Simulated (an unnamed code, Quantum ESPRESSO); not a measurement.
## HgTe (F-43m, 2 atoms in the cell) computed with different codes at matched settings

Self-consistent single point.

```yaml
crystal:
  lattice:
    - [0.00000, 3.34526, 3.34526]
    - [3.34526, 0.00000, 3.34526]
    - [3.34526, 3.34526, 0.00000]
  atoms:
    - { symbol: Hg, position: [0.00000, 0.00000, 0.00000] }
    - { symbol: Te, position: [0.25000, 0.25000, 0.25000] }
```

Shared settings, as the unnamed code writes them: kpoints.mp_grid.grid = 7 7 7; magnetization.spin_orbit = true; scf.occupations.method = gaussian; scf.occupations.width = 0.2 eV. Potentials and cutoffs stand in the table.

```csv
code,model,pressure (GPa),cutoff
Quantum ESPRESSO,"PBE, spin-orbit coupling, PseudoDojo fully relativistic norm-conserving (PBE) pseudopotentials",-0.89,80 Ry
unnamed code,"PBE with spin-orbit coupling, PAW files",-0.90,default
```

No clean gap comes from Quantum ESPRESSO and the unnamed code: levels at the Fermi energy touch, overlap or are partly filled at this smearing.

The unnamed code's pressure is given at a fixed set of plane waves, as the other plane-wave codes print theirs; with its correction for the finite basis it is -0.87 GPa.

The starting cell comes from a database of computed structures (which also holds hypothetical and non-ambient phases and stackings), without a prior relaxation at this level. Its lattice was rescaled by a random factor within 2.5 % of one.

Left out of this page: Elk (with a known weakness of the program); SIESTA (not drawn, or without a comparable value).

Keys are those of the unnamed code.
